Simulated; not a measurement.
A 64-atom cell of Cu on the Ga site in zinc-blende GaN, charge 0, off equilibrium (a step of a relaxation). Level of theory: PBE, PAW (plane waves to 420 eV). 2×2×2 shifted k-points, spin-polarised from a moment of 2 μB. The relaxation began from the geometry relaxed at the charge before, with small random moves. Other starts of this defect can end lower.

```
64
Lattice="9.097 0.000 0.000 0.000 0.000 -9.097 0.000 9.097 0.000" Properties=species:S:1:pos:R:3 pbc="T T T"
Cu     0.000     0.002    -0.042
Ga    -0.042     2.268    -2.239
Ga     2.278     2.306     0.014
Ga     2.230    -0.013    -2.273
N      1.142     3.386    -1.165
N      1.131     1.140    -3.444
N      3.435     1.171    -1.151
N      3.406     3.410    -3.417
Ga    -0.001     4.544    -0.001
Ga     0.003     6.804    -2.239
Ga     2.271     6.852    -0.024
Ga     2.274     4.547    -2.285
N      1.194     7.942    -1.142
N      1.139     5.688    -3.423
N      3.420     5.679    -1.147
N      3.414     7.960    -3.418
Ga     0.003     0.003    -4.552
Ga     0.039     2.280    -6.864
Ga     2.269     2.263    -4.554
Ga     2.241    -0.018    -6.862
N      1.137     3.413    -5.681
N      1.157     1.169    -7.940
N      3.414     1.139    -5.687
N      3.425     3.425    -7.965
Ga     0.001     4.551    -4.551
Ga     0.003     6.830    -6.820
Ga     2.273     6.824    -4.558
Ga     2.271     4.538    -6.828
N      1.160     7.940    -5.684
N      1.151     5.649    -7.981
N      3.407     5.682    -5.689
N      3.440     7.926    -7.962
Ga     4.551     0.000    -0.010
Ga     4.553     2.276    -2.286
Ga     6.818     2.247     0.013
Ga     6.849    -0.016    -2.277
N      5.676     3.415    -1.146
N      5.689     1.134    -3.426
N      7.899     1.155    -1.139
N      7.967     3.409    -3.423
Ga     4.544     4.549    -0.004
Ga     4.549     6.819    -2.282
Ga     6.834     6.818    -0.036
Ga     6.829     4.543    -2.279
N      5.700     7.983    -1.137
N      5.688     5.688    -3.415
N      7.978     5.678    -1.175
N      7.944     7.961    -3.378
Ga     4.545    -0.004    -4.551
Ga     4.539     2.271    -6.826
Ga     6.829     2.269    -4.552
Ga     6.832    -0.017    -6.888
N      5.683     3.412    -5.690
N      5.681     1.105    -7.971
N      7.944     1.103    -5.698
N      7.992     3.416    -7.958
Ga     4.546     4.545    -4.550
Ga     4.558     6.820    -6.826
Ga     6.827     6.823    -4.553
Ga     6.829     4.550    -6.825
N      5.689     7.959    -5.689
N      5.673     5.676    -7.958
N      7.961     5.678    -5.685
N      7.901     7.927    -7.982
```

Question: Which atoms (counted from 1) feel the largest forces, and how much energy is released by the end of this relaxation?

Answer: 
```
atom     Fx     Fy     Fz  size (eV/Å)
----  -----  -----  -----  -----------
Ga18  -0.73  -0.20   0.82         1.11
Ga4    0.79   0.68  -0.18         1.06
Ga11   0.42  -0.76   0.58         1.04
N64    0.89  -0.20   0.20         0.93
N48    0.67  -0.32  -0.49         0.89
Ga52  -0.15   0.15   0.82         0.85
```
Relaxation lowers the energy by 0.38 eV.
